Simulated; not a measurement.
Start from Ag3SI in the anti-perovskite structure (space group Pm-3m, No. 221; a = 4.8687 Å).

One thing is altered: an isotropic linear strain of −3.59 %, atoms relaxed at fixed cell.

Levels (PAW): PBEsol (420 eV, no SOC); PBEsol+SOC (420 eV, noncollinear with spin-orbit coupling).

The geometry is relaxed with PBEsol.

| Quantity | Result |
|---|---|
| PBEsol width of the top valence band | 2.13 eV |
| PBEsol band gap | 0.68 eV |
| PBEsol gap character | direct at M |

With PBEsol+SOC at the same geometry, the width of the top valence band drops by 0.08 eV to 2.05 eV; the band gap decreases by 0.19 eV to 0.49 eV; the gap character remains direct at M.

Single points use the geometry relaxed with PBEsol. Differences between runs with and without spin-orbit coupling are approximate. Spin-orbit coupling, missing from the scalar runs, can matter with I. Whether these cells are dynamically stable was not tested.
